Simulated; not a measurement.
**C: tensor shear ε_xz = +0.69 %**

Base system: C in the graphite type structure (space group P6_3/mmc, No. 194; a = 2.4583 Å, c = 6.5635 Å; layered, stacked along the Cartesian z axis). Axes: x lies along a and z along c of the hexagonal cell.

It is then changed as follows: tensor shear ε_xz = +0.69 % (engineering shear γ = 0.0138), atoms relaxed at fixed cell.

The values are results of PBEsol-D3(BJ)/PAW, no SOC, not measurements. k-mesh 15×15×5 (Γ-centred); smearing 0.05 eV (Fermi–Dirac).

* **Volume per atom**: 8.59 Å³ (base 8.59 Å³)
* **Space group**: C2/c (No. 15) (base P6_3/mmc (No. 194))
* **Energy relative to the base (free energy F)**: 0.0 meV/atom
* **Band gap**: zero (base zero)
* **Stress (xx, yy, zz, yz, xz, xy; compression positive)**: (0.0, 0.0, 0.0, 0.0, 0.0, 0.0) GPa (rough)

The mesh was chosen for an insulator and is coarse for the gapless case. Without a gap, meshes like the base's 15×15×5 leave anisotropic stresses uncertain by several tenths of a GPa, and small strain energies with them. The cells carry an imposed strain or load. No phonon test of stability was made.
